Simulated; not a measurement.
Surface energy of the (111) surface of fluorite in its 1x1 cell (cut with top plane F, bottom plane F), outermost plane spacing 0.80 Å in the ideal cut, worked from total energies, which count from the potentials' own zero.

All values below come from PBE (plane waves to 420 eV, PAW).

Model: 18-atom slab, Ca6F12, 17.5 Å thick at the start, 8x8x1 mesh, Fermi-Dirac 0.025 eV, dipole correction, all atoms relaxed; start symmetry kept, larger cells not searched; no spin, no spin-orbit, no U.

| quantity | value |
|---|---|
| slab, Ca6F12 | -20638.2558 eV |
| bulk cell, CaF2, on the slab's in-plane mesh | -3439.8107 eV |
| area of one face | 13.146 Å² |

Task: What surface energy follows, as the mean over the slab's two faces?

Result: the slab holds N = 6 bulk cells, so E(slab) − N·E(bulk) = 0.609 eV. Divided by 2A = 26.29 Å² this is 23.1 meV/Å², and with 1 eV/Å² = 16.02 J/m², γ = 0.37 J/m².
